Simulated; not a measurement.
```xyz
20
Lattice="0.0000 -3.0236 0.0000 11.9022 0.0000 -2.9323 -0.0027 0.0000 5.8051" Properties=species:S:1:pos:R:3 pbc="T T T"
Al     1.0889     0.0000     4.3407
Ga     7.0045    -1.5118     2.8933
Ga    10.8135     0.0000    -1.4842
Ga     4.8867    -1.5118    -0.0164
Al     7.8212     0.0000    -0.0954
Ga     1.9087    -1.5118     1.3582
Al     4.0523     0.0000     2.9891
Ga    10.0261    -1.5118     1.4813
O      1.9249     0.0000     0.1133
O      7.8764    -1.5118    -1.2677
O      9.9348     0.0000     2.7016
O      4.0198    -1.5118     4.1488
O      2.1028     0.0000     2.8315
O      7.9787    -1.5118     1.2618
O      9.7796     0.0000     0.0867
O      3.9040    -1.5118     1.6111
O      5.9561     0.0000     0.0356
O     11.8632    -1.5118    -1.4074
O      5.9278     0.0000     2.8461
O      0.1257    -1.5118     4.2999
```

The mixing enthalpy is taken against the end members in the beta-gallia type (which need not be the stable form of Al2O3), relaxed in the same cell and mesh.

Method: PBE (plane waves to 420 eV, PAW). Scalar-relativistic, without spin–orbit coupling; PBE gaps are too small against experiment. Its k-point mesh 7×2×4, Fermi–Dirac width 0.01 eV.

Q: Give the composition and order of this alloy cell, and its volume, bond lengths, mixing enthalpy and gap.

A: A 20-atom cell of (Ga,Al)2O3 started in the beta-gallia structure, site fractions Ga 0.625, Al 0.375, short-range order -0.13 in the first shell of the mixed sites (0 is random, a negative value favours unlike neighbours), space group Pm at the end.
* **volume per atom**: 10.44 Å³
* **Ga–O bonds**: 1.940 Å on average, from 1.841 to 2.120 (24)
* **Al–O bonds**: 1.917 Å on average, from 1.784 to 2.051 (16)
* **mixing enthalpy per site of the mixed sublattice**: 13 meV
* **departure of the mean lattice parameter from Vegard's line**: under 0.15 %
* **PBE gap over the mesh and listed points off it**: 2.68 eV
